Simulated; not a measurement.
## NbH2, stacking variants

Take NbH2 in the CdI2 type structure (space group P-3m1, No. 164; a = 3.005 Å, c = 3.294 Å) as the base.

Each stacking is fully relaxed; shifts [u, v] are in units of the layer's in-plane vectors (at 120° in hexagonal layers), while a₁, a₂ are such vectors taken at 60°.

Level of theory: PBE-D3(BJ) (PAW; 420 eV plane waves; without spin-orbit coupling).

Candidates:
(a) two layers a cell, second turned by 180° and shifted by (a₁+a₂)/3, start P6_3mc
(b) two layers a cell, second turned by 180° and shifted by [0, 0], start P6_3/mmc
(c) two layers a cell, second shifted by (a₁+a₂)/3, start P-3m1
(d) one layer a cell, next layer shifted by 2(a₁+a₂)/3, start R-3m

Notes on the quantities. energy relative to the base: σ→0 (to 0.01 eV only: unlike meshes or grids).

Order them by energy relative to the base, highest first.

(b) two layers a cell, second turned by 180° and shifted by [0, 0], start P6_3/mmc (-0.02 eV/atom), (d) one layer a cell, next layer shifted by 2(a₁+a₂)/3, start R-3m (-0.15 eV/atom), (c) two layers a cell, second shifted by (a₁+a₂)/3, start P-3m1 (-0.31 eV/atom), (a) two layers a cell, second turned by 180° and shifted by (a₁+a₂)/3, start P6_3mc (-0.34 eV/atom)

No symmetry-breaking start was tried, so stability is untested. NbH2 in this structure type is a model phase that may not exist.
